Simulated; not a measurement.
**A computed series for ZnCu2SnSe4: pressure series**

The reference is ZnCu$_{2}$SnSe$_{4}$ (space group I-4, No. 82; a = 5.7636 Å, c = 11.5260 Å).

Cell and atoms are relaxed at each pressure.

Method: Kohn–Sham DFT with the PBE functional, run with PAW and 420 eV plane waves, no SOC.

```json
[
 {"case": "base", "shortest interatomic distance": "2.433 Å", "density": "5.44 g/cm³"},
 {"case": "pressure 3 GPa", "shortest interatomic distance": "2.393 Å", "density": "5.71 g/cm³"},
 {"case": "pressure 7 GPa", "shortest interatomic distance": "2.351 Å", "density": "___"},
 {"case": "pressure 15 GPa", "shortest interatomic distance": "___", "density": "6.48 g/cm³"}
]
```

Q: Complete the table.

A: 
- pressure 7 GPa, density: 6.00 g/cm³
- pressure 15 GPa, shortest interatomic distance: 2.290 Å

Load acts through the strain it causes; cell and atoms are relaxed under it. No phonon test of stability was made. No other phases were tried under pressure. The final runs are not spin-polarised.
